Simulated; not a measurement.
Subject: the energy change from cell B to cell A (net 1 O added, other atoms rearranged, in a slab cell with four atoms a plane). Reaction: cell B + 1/2 O2 (gas) → cell A. Negative: the products are lower in energy.

Cell A: a slab of SiC (4H, P6₃mc) cut along (0001), 61 atoms, hexagonal cell of 6.19 Å (33.2 Å²), symmetry P1 within 0.02 Å, 16.8 Å thick under 16 Å of vacuum, in-plane vectors held at the crystal's; planes from bottom to top: H4 | C4 | Si4 | C4 | Si4 | C4 | Si4 | C4 | Si4 | Si4C4 | O | C3 | Si4C | H4O4, its two faces unlike (dipole correction applied); added, foreign or displaced atoms, above the top plane and below the bottom plane and within the planes: O inserted into a Si–C bond below the top Si plane (Si–O–C bridge, its C still bound to three Si), 1.61 Å from the Si; four times H bound to 1 C at 1.11 Å; two times OH bound through O to 1 Si at 1.66 Å; OH bound through O to 1 Si at 1.65 Å; OH bound through O to 1 Si at 1.71 Å; spin state with PBE: run without spin, k-point mesh 4×4×1.
```xyz
61
Lattice="6.1882 0.0000 0.0000 -3.0941 5.3592 0.0000 0.0000 0.0000 33.0366" Properties=species:S:1:pos:R:3 pbc="T T T"
Si     0.0861     1.7463    22.6949
C      0.0486    -0.0040    21.8877
Si     0.0304    -0.0097    19.9470
C      1.5712     0.8882    19.3090
Si     1.5571     0.8809    17.3794
C      0.0188    -0.0062    16.6878
Si     0.0098    -0.0116    14.8041
C     -0.0009     1.7727    14.1774
Si     0.0004     1.7715    12.2794
C      0.0024    -0.0167    11.6446
Si     0.0021    -0.0168     9.7498
C      1.5495     0.8767     9.1549
Si    -1.4972     4.5266    22.7213
C     -1.5162     2.6769    22.4970
Si    -1.5653     2.6522    19.5886
C      0.0245     3.5697    19.2912
Si     0.0204     3.5669    17.3620
C     -1.5469     2.6616    16.7371
Si    -1.5432     2.6634    14.8254
C     -1.5434     4.4456    14.1794
Si    -1.5441     4.4471    12.2804
C     -1.5462     2.6624    11.6409
Si    -1.5456     2.6626     9.7473
C      0.0025     3.5563     9.1546
Si     3.0658     1.7551    22.7116
C      3.1263     0.0019    21.9397
Si     3.1093     0.0021    19.9822
C      4.6627     0.8248    19.2077
Si     4.6497     0.8397    17.3285
C      3.0895    -0.0199    16.7075
Si     3.0925    -0.0189    14.8141
C      3.0969     1.7700    14.1897
Si     3.0972     1.7702    12.2852
C      3.0969    -0.0162    11.6457
Si     3.0968    -0.0163     9.7509
C      4.6435     0.8761     9.1526
Si     1.6003     4.4709    22.5382
C      1.5687     2.6749    21.9392
Si     1.5695     2.6649    19.9792
C      3.0564     3.5932    19.1923
Si     3.0649     3.5789    17.3212
C      1.5405     2.6573    16.7038
Si     1.5442     2.6600    14.8122
C      1.5505     4.4501    14.1874
Si     1.5495     4.4495    12.2846
C      1.5499     2.6633    11.6456
Si     1.5498     2.6632     9.7507
C      3.0959     3.5564     9.1522
H      1.5500     0.8768     8.0489
H      0.0045     3.5575     8.0486
H      4.6431     0.8738     8.0466
H      3.0938     3.5572     8.0462
O      0.1209     1.6387    24.3514
H      1.0255     1.7047    24.7259
O     -1.4778     4.5902    24.3746
H     -0.8735     5.2525    24.7646
O      2.8165     1.6022    24.3980
H      3.3204     2.2843    24.8765
O      1.6822     4.4591    24.1972
H      2.2525     5.1638    24.5686
O      4.2359     2.4982    21.1467
```

Cell B: a slab of SiC (4H, P6₃mc) cut along (0001), 60 atoms, hexagonal cell of 6.19 Å (33.2 Å²), symmetry P1 within 0.02 Å, 16.5 Å thick under 16 Å of vacuum, in-plane vectors held at the crystal's; planes from bottom to top: H4 | C4 | Si4 | C4 | Si4 | C4 | Si4 | C4 | Si4 | C4 | Si4 | C4 | Si4 | H4O4, its two faces unlike (dipole correction applied); added, foreign or displaced atoms, above the top plane and below the bottom plane: four times H bound to 1 C at 1.11 Å; four times OH bound through O to 1 Si at 1.67 Å; spin state with PBE: run without spin, k-point mesh 4×4×1.
```
CELL_PARAMETERS angstrom
      6.18824     0.00000     0.00000
     -3.09412     5.35917     0.00000
      0.00000     0.00000    32.42747
ATOMIC_POSITIONS crystal
  Si 0.17241 0.34059 0.68990
  C  0.00642 0.00644 0.67101
  Si 0.00699 0.00561 0.61242
  C  0.34032 0.17224 0.59295
  Si 0.34024 0.17214 0.53432
  C  0.00689 0.00545 0.51466
  Si 0.00681 0.00538 0.45622
  C  0.17347 0.33870 0.43678
  Si 0.17340 0.33863 0.37816
  C  0.00673 0.00528 0.35847
  Si 0.00669 0.00525 0.30005
  C  0.34002 0.17191 0.28167
  Si 0.17241 0.84059 0.68990
  C  0.00642 0.50644 0.67101
  Si 0.00699 0.50561 0.61242
  C  0.34032 0.67224 0.59295
  Si 0.34024 0.67214 0.53432
  C  0.00689 0.50545 0.51466
  Si 0.00681 0.50538 0.45622
  C  0.17347 0.83870 0.43678
  Si 0.17340 0.83863 0.37816
  C  0.00673 0.50528 0.35847
  Si 0.00669 0.50525 0.30005
  C  0.34002 0.67191 0.28167
  Si 0.67241 0.34059 0.68990
  C  0.50642 0.00644 0.67101
  Si 0.50699 0.00561 0.61242
  C  0.84032 0.17224 0.59295
  Si 0.84024 0.17214 0.53432
  C  0.50689 0.00545 0.51466
  Si 0.50681 0.00538 0.45622
  C  0.67347 0.33870 0.43678
  Si 0.67340 0.33863 0.37816
  C  0.50673 0.00528 0.35847
  Si 0.50669 0.00525 0.30005
  C  0.84002 0.17191 0.28167
  Si 0.67241 0.84059 0.68990
  C  0.50642 0.50644 0.67101
  Si 0.50699 0.50561 0.61242
  C  0.84032 0.67224 0.59295
  Si 0.84024 0.67214 0.53432
  C  0.50689 0.50545 0.51466
  Si 0.50681 0.50538 0.45622
  C  0.67347 0.83870 0.43678
  Si 0.67340 0.83863 0.37816
  C  0.50673 0.50528 0.35847
  Si 0.50669 0.50525 0.30005
  C  0.84002 0.67191 0.28167
  H  0.34001 0.17190 0.24756
  H  0.34001 0.67190 0.24756
  H  0.84001 0.17190 0.24756
  H  0.84001 0.67190 0.24756
  O  0.16118 0.35269 0.74119
  H  0.24526 0.27471 0.75489
  O  0.16118 0.85269 0.74119
  H  0.24526 0.77471 0.75489
  O  0.66118 0.35269 0.74119
  H  0.74526 0.27471 0.75489
  O  0.66118 0.85269 0.74119
  H  0.74526 0.77471 0.75489
```

Reference: an isolated O2 molecule (triplet) in a box of 11 × 11 × 13 Å.

All numbers come from an electronic-structure code, plane waves with PAW, the program's default PAW set, cutoff 420 eV, 500 eV for r2SCAN. The structures are at rest with PBE, within the held lattices; other levels are single points on them. HSE06 runs on coarser k-point meshes, mended by the PBE difference between the two meshes. Neutral cells; Fermi-Dirac smearing of at most 0.05 eV in the solids, energies taken to zero width. The lattices are those relaxed with PBE, so at other levels the solids can be strained, which adds to the spread. Larger cells are relaxed from a start prepared with the learned potential CHGNet, on a coarser mesh till forces fall under 0.03 eV/Å, which some starts already meet. A dispersion term (D3(BJ), or D4 for r2SCAN) was computed beside these levels and is taken off wherever the name lacks it. Nuclei at rest; no vibrational terms. No structure search was made; lower ones may exist. Values are for these cell sizes.

**Question.** Give the value at the level HSE06.

**Answer.** 0.73 eV, for cell B + 1/2 O2 (gas) → cell A.

**Question.** List the value at the remaining levels and say how far they part.

**Answer.** 
```csv
Functional,value (eV),less HSE06
PBE,0.67,-0.06
r2SCAN,0.66,-0.07
```

The levels shown span 0.07 eV, from r2SCAN (0.66) to HSE06 (0.73).
